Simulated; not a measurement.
**YN, response to strain**

Base system: YN in the rock salt structure (space group Fm-3m, No. 225).

```
YN
1.0
    0.00000     2.40990     2.40990
    2.40990     0.00000     2.40990
    2.40990     2.40990     0.00000
Y N
1 1
Direct
  0.00000   0.00000   0.00000
  0.50000   0.50000   0.50000
```

Cartesian axes are those of the cell as printed.

Strains are applied to the cell and any free atomic positions relax.

All numbers come from LDA, PAW, 420 eV (without spin-orbit coupling).

Notes on the quantities. pressure: mean of the normal stresses, compression positive; energy relative to the base: free energy F.

```csv
case,pressure,energy relative to the base,volume per atom
base,0.0 GPa,0 meV/atom,14.00 Å³
uniaxial strain ε_zz = −3.00 %,6.3 GPa,+17 meV/atom,13.58 Å³
uniaxial strain ε_zz = −2.50 %,5.1 GPa,+11 meV/atom,13.65 Å³
uniaxial strain ε_zz = −2.00 %,4.0 GPa,+7.1 meV/atom,13.72 Å³
uniaxial strain ε_zz = −1.50 %,2.9 GPa,+3.9 meV/atom,13.79 Å³
uniaxial strain ε_zz = −1.00 %,1.9 GPa,+1.7 meV/atom,13.86 Å³
uniaxial strain ε_zz = +0.50 %,-0.9 GPa,+0.4 meV/atom,14.07 Å³
uniaxial strain ε_zz = +1.50 %,-2.5 GPa,+3.5 meV/atom,14.21 Å³
uniaxial strain ε_zz = +2.00 %,-3.3 GPa,+6.1 meV/atom,14.28 Å³
uniaxial strain ε_zz = +2.50 %,-4.1 GPa,+9.3 meV/atom,14.35 Å³
```

A case with no gap was solved on a k-mesh chosen for an insulator, which is coarse for it. No phonon test of stability was made. All final runs are without spin polarisation.
